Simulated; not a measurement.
**A computed series for CdSiP2: response to strain**

The reference is CdSiP$_{2}$ in the chalcopyrite structure (space group I-42d, No. 122; a = 5.724 Å, c = 10.582 Å). Axes: x, y, z lie along a, b, c of the conventional cell.

Strains are applied to the cell and any free atomic positions relax; under biaxial strain the out-of-plane vector relaxes too; under stress the whole cell relaxes.

Level of theory: PBE, scalar-relativistic without spin-orbit coupling.

Notes on the quantities. energy relative to the base: free energy F; pressure: mean of the normal stresses, compression positive.

```json
[
 {"variant": "base", "band gap": "1.42 eV", "electron mass": "0.70 mₑ along c, 0.28 mₑ across (at Γ)", "energy relative to the base": "0 meV/atom", "pressure": "-0.01 GPa", "volume per atom": "21.67 Å³"},
 {"variant": "biaxial strain +0.81 %, plane normal [001], relaxed out of plane", "band gap": "1.35 eV", "electron mass": "0.70 mₑ out of plane, 0.29 mₑ in plane (at Γ)", "energy relative to the base": "+0.9 meV/atom", "pressure": "-0.52 GPa", "volume per atom": "21.81 Å³"},
 {"variant": "isotropic strain −2.31 %", "band gap": "1.27 eV", "electron mass": "0.69 mₑ along c, 0.27 mₑ across (at Γ)", "energy relative to the base": "+26 meV/atom", "pressure": "6.14 GPa", "volume per atom": "20.20 Å³"},
 {"variant": "isotropic strain +1.80 %", "band gap": "1.38 eV", "electron mass": "0.11 mₑ along c, 0.12 mₑ across (at Γ)", "energy relative to the base": "+14 meV/atom", "pressure": "-3.54 GPa", "volume per atom": "22.86 Å³"},
 {"variant": "uniaxial strain ε_xx = −1.40 %", "band gap": "1.43 eV", "electron mass": "0.70 mₑ along z, 0.28 mₑ across (at Γ)", "energy relative to the base": "+1.5 meV/atom", "pressure": "1.09 GPa", "volume per atom": "21.37 Å³"},
 {"variant": "uniaxial stress, 5 GPa compression along z", "band gap": "0.45 eV", "electron mass": "0.63 mₑ along k, 0.22 mₑ across (off the special points)", "energy relative to the base": "+58 meV/atom", "pressure": "–", "volume per atom": "20.81 Å³"},
 {"variant": "tensor shear ε_yz = −2.13 %", "band gap": "1.34 eV", "electron mass": "0.69 mₑ along z, 0.28 mₑ across (at Γ)", "energy relative to the base": "+6.5 meV/atom", "pressure": "0.01 GPa", "volume per atom": "21.66 Å³"},
 {"variant": "tensor shear ε_xz = +2.04 %", "band gap": "1.34 eV", "electron mass": "0.69 mₑ along z, 0.28 mₑ across (at Γ)", "energy relative to the base": "+6.0 meV/atom", "pressure": "0.01 GPa", "volume per atom": "21.66 Å³"}
]
```

Masses are band curvatures over ±0.01 Å⁻¹ around the edge. Along k means along the line from Γ to the band edge. Beyond what the load breaks, stability against distortions was not tested. Labels are those of the standard path for the cell's own space group.
